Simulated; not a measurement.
System: spinel ZnAl2O4. Method: LDA (PAW).

Settings: plane-wave cutoff 520 eV, 8×8×8 k mesh, Fermi–Dirac smearing 0.01 eV, scalar-relativistic PAW data made under PBE.

The cell is scaled about its equilibrium volume:

Shape and atoms are relaxed at each volume.

```
V (Å³/atom)  P (GPa)  direct gap at Γ (eV)
-----------  -------  --------------------
8.797           9.69                 4.576
8.980           4.59                 4.416
9.163          -0.01                 4.260
9.347          -4.15                 4.108
9.530          -7.88                 3.961
```

A straight line through the gaps at Γ against ln V gives a volume deformation potential dE_g(Γ)/d ln V of -7.7 eV: the gap at Γ widens under compression.

Note: the bulk modulus comes from volumes at which shape and atoms were relaxed.
